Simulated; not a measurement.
GaS: response to strain

Consider GaS in the beta-GaS type structure (space group P6_3/mmc, No. 194; layered, stacked along the Cartesian z axis).

```
CELL_PARAMETERS angstrom
      3.59064     0.00000     0.00000
     -1.79532     3.10958     0.00000
      0.00000     0.00000    15.44873
ATOMIC_POSITIONS crystal
  Ga 0.33333 0.66667 0.17077
  Ga 0.66667 0.33333 0.67077
  Ga 0.66667 0.33333 0.82923
  Ga 0.33333 0.66667 0.32923
  S  0.33333 0.66667 0.60035
  S  0.66667 0.33333 0.10035
  S  0.66667 0.33333 0.39965
  S  0.33333 0.66667 0.89965
```

Cartesian axes are those of the cell as printed.

Strains are applied to the cell and any free atomic positions relax; under biaxial strain the out-of-plane vector relaxes too.

Method: PBE-D3(BJ), PAW, 420 eV (no spin-orbit coupling).

Notes on the quantities. pressure: mean of the normal stresses, compression positive.

```csv
variant,band gap,smallest direct gap,pressure
base,1.56 eV,1.65 eV,0.00 GPa
"biaxial strain −1.46 %, plane normal [001], relaxed out of plane",1.67 eV,2.00 eV,1.39 GPa
"biaxial strain −1.14 %, plane normal [001], relaxed out of plane",1.64 eV,1.92 eV,1.07 GPa
isotropic strain −1.36 %,1.50 eV,1.86 eV,1.80 GPa
isotropic strain +0.74 %,1.54 eV,–,-0.84 GPa
tensor shear ε_xz = −3.15 %,1.52 eV,1.62 eV,0.12 GPa
```

Stability against distortions was not tested.
